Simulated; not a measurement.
Consider the strain energy of C, cell A over cell B. The value is E(A) − E(B), in meV per atom.

A: C (diamond, Fd-3m), 2 atoms in the cell, k-point mesh 18×18×18 on the run's own vectors.
```
CELL_PARAMETERS angstrom
      2.52553     0.00000     0.00000
      0.00000     2.52553     0.00000
     -1.26276    -1.26276     1.78582
ATOMIC_POSITIONS crystal
  C  0.00000 0.00000 0.00000
  C  0.25000 0.75000 0.50000
```

B: C (diamond, Fd-3m), 8 atoms in the cell, strained: lattice held at the given values, k-point mesh 8×8×8 on the run's own vectors.
```
C
1.0
    3.56700     0.00000     0.00000
    0.00000     3.56700     0.00000
    0.00000     0.00000     3.56700
C
8
Direct
  0.00000   0.00000   0.00000
  0.25000   0.25000   0.25000
  0.00000   0.50000   0.50000
  0.25000   0.75000   0.75000
  0.50000   0.00000   0.50000
  0.75000   0.25000   0.75000
  0.50000   0.50000   0.00000
  0.75000   0.75000   0.25000
```

Plane-wave PAW calculations with the program, its PAW set soft_1, cutoff 420 eV, 500 eV for r2SCAN. The structures are at rest with PBE, within the held lattices; other levels are single points on them. HSE06 runs on coarser k-point meshes, mended by the PBE difference between the two meshes. Neutral cells; Fermi-Dirac smearing of at most 0.05 eV in the solids, energies taken to zero width. The lattices are those relaxed with PBE or held as stated, so at other levels the solids can be strained, which adds to the spread. A dispersion term (D3(BJ), or D4 for r2SCAN) was computed beside these levels and is taken off wherever the name lacks it. Static lattices, no vibrational contributions. Cells are local rest points, mostly with their start's symmetry.

### Question
Estimate the value that PBE returns for this input.

### Answer
0 meV/atom for A less B, too close to call.

### Question
List the value at the remaining levels and say how far they part.

### Answer
| Level | value (meV/atom) | less PBE |
|---|---|---|
| r2SCAN | 0 | 0 |
| HSE06 | 1 | 1 |

The levels span only 1 meV/atom, too little to tell them apart.
